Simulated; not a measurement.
We look at the energy change on adding Sn to slab B from Sn (white tin). Reaction: cell B + Sn (white tin) → cell A. Negative: the products are lower in energy.

Cell A: a slab of Ru (hcp, P6₃/mmc) cut along (0001), 37 atoms, hexagonal cell of 8.17 Å (57.7 Å²), symmetry P3m1 within 0.02 Å, 8.6 Å thick under 16 Å of vacuum, in-plane vectors held at the crystal's; planes from bottom to top: Ru9 × 4 | Sn, its two faces unlike (dipole correction applied); added, foreign or displaced atoms, above the top plane: Sn bound to 3 Ru at 2.74 Å; against B it holds Sn more, on a cell with nine atoms a plane; spin state with PBE: run without spin, k-point mesh 5×5×1.
```yaml
crystal:
  lattice:
    - [8.16539, 0.00000, 0.00000]
    - [4.08269, 7.07143, 0.00000]
    - [0.00000, 0.00000, 24.74281]
  atoms:
    - { symbol: Ru, position: [0.88856, 0.22238, 0.32664] }
    - { symbol: Ru, position: [0.22238, 0.22238, 0.32664] }
    - { symbol: Ru, position: [0.55563, 0.22208, 0.32679] }
    - { symbol: Ru, position: [0.88911, 0.55512, 0.32672] }
    - { symbol: Ru, position: [0.22208, 0.55563, 0.32679] }
    - { symbol: Ru, position: [0.55563, 0.55563, 0.32679] }
    - { symbol: Ru, position: [0.88911, 0.88911, 0.32672] }
    - { symbol: Ru, position: [0.22238, 0.88856, 0.32664] }
    - { symbol: Ru, position: [0.55512, 0.88911, 0.32672] }
    - { symbol: Ru, position: [0.99993, 0.99993, 0.41054] }
    - { symbol: Ru, position: [0.33348, 0.99993, 0.41054] }
    - { symbol: Ru, position: [0.66682, 0.99969, 0.41055] }
    - { symbol: Ru, position: [0.99993, 0.33348, 0.41054] }
    - { symbol: Ru, position: [0.33342, 0.33342, 0.41084] }
    - { symbol: Ru, position: [0.66650, 0.33342, 0.41084] }
    - { symbol: Ru, position: [0.99969, 0.66682, 0.41055] }
    - { symbol: Ru, position: [0.33342, 0.66650, 0.41084] }
    - { symbol: Ru, position: [0.66682, 0.66682, 0.41055] }
    - { symbol: Ru, position: [0.88882, 0.22226, 0.49730] }
    - { symbol: Ru, position: [0.22226, 0.22226, 0.49730] }
    - { symbol: Ru, position: [0.55547, 0.22240, 0.49764] }
    - { symbol: Ru, position: [0.88912, 0.55508, 0.49793] }
    - { symbol: Ru, position: [0.22240, 0.55547, 0.49764] }
    - { symbol: Ru, position: [0.55547, 0.55547, 0.49764] }
    - { symbol: Ru, position: [0.88912, 0.88912, 0.49793] }
    - { symbol: Ru, position: [0.22226, 0.88882, 0.49730] }
    - { symbol: Ru, position: [0.55508, 0.88912, 0.49793] }
    - { symbol: Ru, position: [0.99949, 0.99949, 0.58134] }
    - { symbol: Ru, position: [0.33436, 0.99949, 0.58134] }
    - { symbol: Ru, position: [0.66713, 0.99907, 0.58181] }
    - { symbol: Ru, position: [0.99949, 0.33436, 0.58134] }
    - { symbol: Ru, position: [0.33179, 0.33179, 0.58269] }
    - { symbol: Ru, position: [0.66974, 0.33179, 0.58269] }
    - { symbol: Ru, position: [0.99907, 0.66713, 0.58181] }
    - { symbol: Ru, position: [0.33179, 0.66974, 0.58269] }
    - { symbol: Ru, position: [0.66713, 0.66713, 0.58181] }
    - { symbol: Sn, position: [0.44444, 0.44444, 0.67282] }
```

Cell B: a slab of Ru (hcp, P6₃/mmc) cut along (0001), 36 atoms, hexagonal cell of 8.17 Å (57.7 Å²), symmetry P-3m1 within 0.02 Å, 6.3 Å thick under 16 Å of vacuum, in-plane vectors held at the crystal's; planes from bottom to top: Ru9 × 4; all atoms within 0.5 Å of the crystal's sites, so no reconstruction; spin state with PBE: run without spin, k-point mesh 5×5×1.
```xyz
36
Lattice="8.1654 0.0000 0.0000 4.0827 7.0714 0.0000 0.0000 0.0000 22.4727" Properties=species:S:1:pos:R:3 pbc="T T T"
Ru     8.1654     1.5714     8.0849
Ru     2.7218     1.5714     8.0849
Ru     5.4436     1.5714     8.0849
Ru     9.5263     3.9286     8.0849
Ru     4.0827     3.9286     8.0849
Ru     6.8045     3.9286     8.0849
Ru    10.8872     6.2857     8.0849
Ru     5.4436     6.2857     8.0849
Ru     8.1654     6.2857     8.0849
Ru     0.0000     0.0000    10.1576
Ru     2.7218     0.0000    10.1576
Ru     5.4436     0.0000    10.1576
Ru     1.3609     2.3571    10.1576
Ru     4.0827     2.3571    10.1576
Ru     6.8045     2.3571    10.1576
Ru     2.7218     4.7143    10.1576
Ru     5.4436     4.7143    10.1576
Ru     8.1654     4.7143    10.1576
Ru     8.1654     1.5714    12.3151
Ru     2.7218     1.5714    12.3151
Ru     5.4436     1.5714    12.3151
Ru     9.5263     3.9286    12.3151
Ru     4.0827     3.9286    12.3151
Ru     6.8045     3.9286    12.3151
Ru    10.8872     6.2857    12.3151
Ru     5.4436     6.2857    12.3151
Ru     8.1654     6.2857    12.3151
Ru     0.0000     0.0000    14.3877
Ru     2.7218     0.0000    14.3877
Ru     5.4436     0.0000    14.3877
Ru     1.3609     2.3571    14.3877
Ru     4.0827     2.3571    14.3877
Ru     6.8045     2.3571    14.3877
Ru     2.7218     4.7143    14.3877
Ru     5.4436     4.7143    14.3877
Ru     8.1654     4.7143    14.3877
```

Reference: Sn (white tin, I4₁/amd), 2 atoms in the cell, k-point mesh 22×22×22 on the run's own vectors. Conventional cell: a = 5.946 Å, b = 5.946 Å, c = 3.217 Å, α = 90.00°, β = 90.00°, γ = 90.00°.

All numbers come from an electronic-structure code, plane waves with PAW, its PAW set soft_1, cutoff 420 eV, 500 eV for r2SCAN. The structures are at rest with PBE, within the held lattices; other levels are single points on them. Neutral cells; Fermi-Dirac smearing of at most 0.10 eV in the solids, energies taken to zero width. The lattices are those relaxed with PBE, so at other levels the solids can be strained, which adds to the spread. Larger cells are relaxed from a start prepared with the learned potential CHGNet, on a coarser mesh till forces fall under 0.03 eV/Å, which some starts already meet. A dispersion term (D3(BJ), or D4 for r2SCAN) was computed beside these levels and is taken off wherever the name lacks it. Space groups of crystals are read within 0.01 Å. Static lattices, no vibrational contributions. No structure search was made; lower ones may exist. The runs are scalar-relativistic, without spin-orbit coupling. Values are for these cell sizes. Cell A has symmetry P3m1 within 0.02 Å and got no random move, so less symmetric positions, which may lie lower, weren't tried.

Q: What value does PBE give?

A: -1.13 eV, for cell B + Sn (white tin) → cell A.

Q: How does the value move with the functional?

A: 
```tsv
Functional	value (eV)	less PBE
r2SCAN	-1.20	-0.07
```

The levels shown span 0.07 eV, from r2SCAN (-1.20) to PBE (-1.13).
